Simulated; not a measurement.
Step by step: energy of one form of B over another

We look at the energy of one form of B over another. The value is E(A) − E(B), in meV per atom.

A: B (Pm-3m), 6 atoms in the cell; this is a structure built by hand that this text hasn't matched to a measured one.
```
B
1.0
    4.15783     0.00000     0.00000
    0.00000     4.15783     0.00000
    0.00000     0.00000     4.15783
B
6
Direct
  0.19525   0.50000   0.50000
  0.80475   0.50000   0.50000
  0.50000   0.19525   0.50000
  0.50000   0.80475   0.50000
  0.50000   0.50000   0.19525
  0.50000   0.50000   0.80475
```

B: B (R-3m), 12 atoms in the cell.
```yaml
crystal:
  lattice:
    - [-2.44932, 4.24234, 0.00000]
    - [-4.89863, 0.00000, 0.00000]
    - [-2.44932, 1.41411, 4.18209]
  atoms:
    - { symbol: B, position: [0.65407, 0.01028, 0.32537] }
    - { symbol: B, position: [0.34593, 0.98972, 0.67463] }
    - { symbol: B, position: [0.01028, 0.01028, 0.32537] }
    - { symbol: B, position: [0.98972, 0.98972, 0.67463] }
    - { symbol: B, position: [0.01028, 0.65407, 0.32537] }
    - { symbol: B, position: [0.98972, 0.34593, 0.67463] }
    - { symbol: B, position: [0.63062, 0.22103, 0.92732] }
    - { symbol: B, position: [0.36938, 0.77897, 0.07268] }
    - { symbol: B, position: [0.22103, 0.22103, 0.92732] }
    - { symbol: B, position: [0.77897, 0.77897, 0.07268] }
    - { symbol: B, position: [0.22103, 0.63062, 0.92732] }
    - { symbol: B, position: [0.77897, 0.36938, 0.07268] }
```

Method: PAW, neutral cells at 0 K with nuclei at rest, on structures from PBE. The program runs with its default PAW set. A dispersion term (D3(BJ), or D4 for r2SCAN) was computed beside these levels and is taken off wherever the name lacks it. No phonons were computed, so the higher form may be unstable once its symmetry is let go.

Total energies of the cells in eV, at zero smearing width. They compare only within one column; the weights balance every element.

```json
[
 {"cell": "A: B (Pm-3m)", "atoms": "6", "weight": "+2", "PBE": "-932.46287"},
 {"cell": "B: B (R-3m)", "atoms": "12", "weight": "−1", "PBE": "-1870.97243"}
]
```

PBE: 2 × (-932.46287) − (-1870.97243) = 6.047 eV; dividing by 12 atoms gives 504 meV/atom.

What follows from the PBE value: Against the thermal energy at 300 K, k_BT = 25.9 meV, the difference of 503.9 meV per atom is 19 k_BT. To turn the order at 1000 K, where k_BT = 86.2 meV, the higher one would need 5.8 k_B per atom more entropy.
